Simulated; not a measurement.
```
CELL_PARAMETERS angstrom
     26.24541     0.00000     0.00000
     13.12270    12.37220    -1.26273
      0.00000     0.00000     2.52546
ATOMIC_POSITIONS crystal
  C  0.08332 0.00010 0.34737
  C  0.02015 0.12522 0.46236
  C  0.05362 0.16829 0.49743
  C  0.99144 0.29314 0.59109
  C  0.00201 0.99834 0.84283
  C  0.93828 0.12341 0.97612
  C  0.97174 0.16656 0.99754
  C  0.90939 0.29139 0.09211
  C  0.94334 0.33422 0.11527
  C  0.88147 0.45893 0.18786
  C  0.86111 0.33253 0.62475
  C  0.79926 0.45725 0.69702
  C  0.24537 0.00396 0.36677
  C  0.18334 0.12887 0.50132
  C  0.21722 0.17157 0.59294
  C  0.15675 0.29481 0.67975
  C  0.16460 0.00192 0.85315
  C  0.10177 0.12706 0.96951
  C  0.13525 0.17011 0.02243
  C  0.07358 0.29465 0.11761
  C  0.10826 0.33646 0.18487
  C  0.04702 0.46060 0.25557
  C  0.02547 0.33585 0.63383
  C  0.96380 0.46043 0.70678
  C  0.42049 0.99657 0.84440
  C  0.35576 0.12161 0.77970
  C  0.38923 0.16503 0.82192
  C  0.32686 0.29001 0.85013
  C  0.32162 0.01023 0.94110
  C  0.26650 0.12884 0.09082
  C  0.30425 0.16583 0.23850
  C  0.24289 0.29071 0.28336
  C  0.27811 0.33178 0.34855
  C  0.21644 0.45646 0.40222
  C  0.19331 0.33374 0.77276
  C  0.13203 0.45820 0.83256
  C  0.16785 0.49827 0.90591
  C  0.10662 0.62241 0.97661
  C  0.14130 0.66422 0.04387
  C  0.07963 0.78876 0.13906
  C  0.08285 0.50067 0.32893
  C  0.02157 0.62513 0.38872
  C  0.05813 0.66406 0.48174
  C  0.99766 0.78730 0.56854
  C  0.03154 0.83000 0.66016
  C  0.96951 0.95491 0.79472
  C  0.94838 0.83003 0.07067
  C  0.89326 0.94864 0.22039
  C  0.58332 0.00010 0.83478
  C  0.52015 0.12522 0.84491
  C  0.55362 0.16829 0.85291
  C  0.49144 0.29314 0.88410
  C  0.50201 0.99834 0.33756
  C  0.43828 0.12341 0.32934
  C  0.47174 0.16656 0.35107
  C  0.40939 0.29139 0.38133
  C  0.44334 0.33422 0.40100
  C  0.38147 0.45893 0.45313
  C  0.36111 0.33253 0.88983
  C  0.29926 0.45725 0.94228
  C  0.33341 0.49993 0.97363
  C  0.27153 0.62465 0.04621
  C  0.30549 0.66748 0.06938
  C  0.24314 0.79231 0.16394
  C  0.25108 0.49844 0.45471
  C  0.18941 0.62302 0.52765
  C  0.22344 0.66573 0.57040
  C  0.16126 0.79058 0.66405
  C  0.19473 0.83364 0.69912
  C  0.13156 0.95877 0.81412
  C  0.11311 0.83181 0.19197
  C  0.05028 0.95695 0.30833
  C  0.74537 0.00396 0.81924
  C  0.68334 0.12887 0.80960
  C  0.71722 0.17157 0.76068
  C  0.65675 0.29481 0.79711
  C  0.66460 0.00192 0.33082
  C  0.60177 0.12706 0.33960
  C  0.63525 0.17011 0.32973
  C  0.57358 0.29465 0.35909
  C  0.60826 0.33646 0.33364
  C  0.54702 0.46060 0.38708
  C  0.52547 0.33585 0.88407
  C  0.46380 0.46043 0.93570
  C  0.49843 0.50240 0.92519
  C  0.43677 0.62709 0.99620
  C  0.47199 0.66816 0.97208
  C  0.41063 0.79304 0.05211
  C  0.41562 0.50162 0.46447
  C  0.35376 0.62634 0.53673
  C  0.38802 0.66886 0.53955
  C  0.32565 0.79384 0.63632
  C  0.35912 0.83726 0.63753
  C  0.29439 0.96230 0.82727
  C  0.27660 0.83546 0.18537
  C  0.21287 0.96052 0.31865
  C  0.92049 0.99657 0.33422
  C  0.85576 0.12161 0.52395
  C  0.88923 0.16503 0.52517
  C  0.82686 0.29001 0.62193
  C  0.82162 0.01023 0.25118
  C  0.76650 0.12884 0.22007
  C  0.80425 0.16583 0.10938
  C  0.74289 0.29071 0.18940
  C  0.77811 0.33178 0.16528
  C  0.71644 0.45646 0.23629
  C  0.69331 0.33374 0.74303
  C  0.63203 0.45820 0.80769
  C  0.66785 0.49827 0.77441
  C  0.60662 0.62241 0.82785
  C  0.64130 0.66422 0.80240
  C  0.57963 0.78876 0.83175
  C  0.58285 0.50067 0.35379
  C  0.52157 0.62513 0.41846
  C  0.55813 0.66406 0.36437
  C  0.49766 0.78730 0.40081
  C  0.53154 0.83000 0.35189
  C  0.46951 0.95491 0.34224
  C  0.44838 0.83003 0.94141
  C  0.39326 0.94864 0.91030
  C  0.83341 0.49993 0.70836
  C  0.77153 0.62465 0.76049
  C  0.80549 0.66748 0.78015
  C  0.74314 0.79231 0.81041
  C  0.75108 0.49844 0.22578
  C  0.68941 0.62302 0.27742
  C  0.72344 0.66573 0.27738
  C  0.66126 0.79058 0.30857
  C  0.69473 0.83364 0.31657
  C  0.63156 0.95877 0.32671
  C  0.61311 0.83181 0.82188
  C  0.55028 0.95695 0.83067
  C  0.99843 0.50240 0.75926
  C  0.93677 0.62709 0.81294
  C  0.97199 0.66816 0.87813
  C  0.91063 0.79304 0.92298
  C  0.91562 0.50162 0.21920
  C  0.85376 0.62634 0.27165
  C  0.88802 0.66886 0.31135
  C  0.82565 0.79384 0.33957
  C  0.85912 0.83726 0.38178
  C  0.79439 0.96230 0.31708
  C  0.77660 0.83546 0.83214
  C  0.71287 0.96052 0.82392
```

Relaxed with PBE.

### Question
Which line defects does this cell hold, and where do they run?

### Answer
C (diamond structure), 1/2<110> screw dipole: two lines along the third cell vector, Burgers vector (0.00, 0.00, 2.53) Å and its opposite, glide plane {111}, near (x, y) = (35, 12) Å and (22, 12) Å.
